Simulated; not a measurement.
Worked calculations on one periodic cell of amorphous silicon (Si₆₄): Si64, 64 atoms, volume 1302.4 Å³, made by a melt-quench on the CHGNet potential and relaxed with DFT. It is a model cell: composition and starting density were chosen by hand, and all elements were melted together. Calculation: PBE, scalar-relativistic without spin-orbit coupling (plane waves to 420 eV, PAW). Sampling: a 2×2×2 Γ-centred mesh; Fermi-Dirac width 0.05 eV; no spin polarisation. Its volume was relaxed, its shape was free, and it stands at a mean pressure of 0.0 GPa with stress components up to 0.3 GPa; the relaxation ran on one k-point at (1/4, 1/4, 1/4). Its density went from a set 2.21 to 2.29 g/cm³. The cell is small and was quenched far faster than a real film, so it is one sample of the glass.

Total energies at the same level (extrapolated to zero smearing): the glass cell -40672.190 eV at 0.0 GPa; silicon, relaxed, -1271.6196 eV for 2 atoms.

How much energy would crystallisation to that phase release at 0 K?

Per atom: -40672.190/64 − (-1271.6196/2) = -635.5030 − (-635.8098) = +0.3068 eV. A formula unit has 1 atom, so this is 1 × 0.3068 = 0.307 eV, or 30 kJ/mol (1 eV = 96.485 kJ/mol). Read it as an upper bound for a slowly cooled glass; no measured value is set beside it.

The cell was scaled and its atoms relaxed again at each volume (one k-point at (1/4, 1/4, 1/4)): 1185.2 Å³, 6.29 GPa; 1302.4 Å³, 0.01 GPa; 1380.5 Å³, -3.26 GPa.

Estimate the bulk modulus over this range from B = −dP/d ln V.

Between the ends: −(-3.26 − 6.29) / ln(1380.5/1185.2) = 63 GPa, a mean over the range at 0 K with the atoms relaxed.
